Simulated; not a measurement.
## Mg2Sn: energy against strain

Mg2Sn (antifluorite, Fm-3m, 24.660 Å³/atom and stress up to 0.01 GPa in the relaxed cell, cube axes along x, y and z) under a strain ε along a cube axis (axis z), the other axes held. LDA in a plane-wave DFT program (PAW, default set), 420 eV, 15×15×15 Γ-centred mesh, Fermi-Dirac smearing 0.10 eV; ions are relaxed, or left where forces stay under 0.02 eV/Å, within the symmetry of each cell.

Here s stands for strain and y for E less E0.

| strain (%) | E less E0 (meV/atom) |
|---|---|
| -1.50 | 1.40 |
| -1.00 | 0.61 |
| -0.50 | 0.15 |
| 0.00 | 0.00 |
| 0.50 | 0.17 |
| 1.00 | 0.64 |
| 1.50 | 1.41 |
| 3.00 | ? |

Fit y of the 7 rows that show it with a parabola. Least squares gives y = 0.002 + 0.0079·s + 0.6233·s². Residuals (row less fit): 0.007, -0.007, -0.004, -0.002, 0.008, 0.007, -0.006; standard error 0.008 (degrees of freedom: 4). Twice the quadratic coefficient over the volume, 2 × 0.6233 meV × 10⁴ × 0.1602 / 24.660 Å³, is the elastic constant C11 = 81.0 ± 0.5 GPa (± standard error of the fit, which holds the terms cut off).

Q: Predict the withheld y at s = 3.00 from the fit, and compare with the calculation.

A: y = 0.002 + 0.0079 × 3.0 + 0.6233 × 3.0² = 5.635 meV/atom. The calculation gives 5.49 meV/atom, 0.145 meV/atom below the prediction (2.6 % of the calculated value). The row lies outside the fitted rows, so this is an extrapolation. From the scatter of the fitted rows alone, a prediction at this place has a standard error of 0.032 meV/atom, so the miss is 4.5 times that.

A polynomial of degree 3 through the 12 other runs of the series gives 5.48 there, so most of the miss is curvature that the fit leaves out. This level leaves no gap over 0.05 eV at strain -1.50, -1.00, -0.50, 0.00, 0.50, 1.00, 1.50, 3.00 %. Rows are the converged runs of the series near zero and its far end; series whose fitted rows scatter by over a few per cent of the range, as at a crossing or softening among them, aren't shown in this form, nor equations of state whose B0' disagrees with the runs' pressures. Most that stay on the fit to the last digits aren't either.
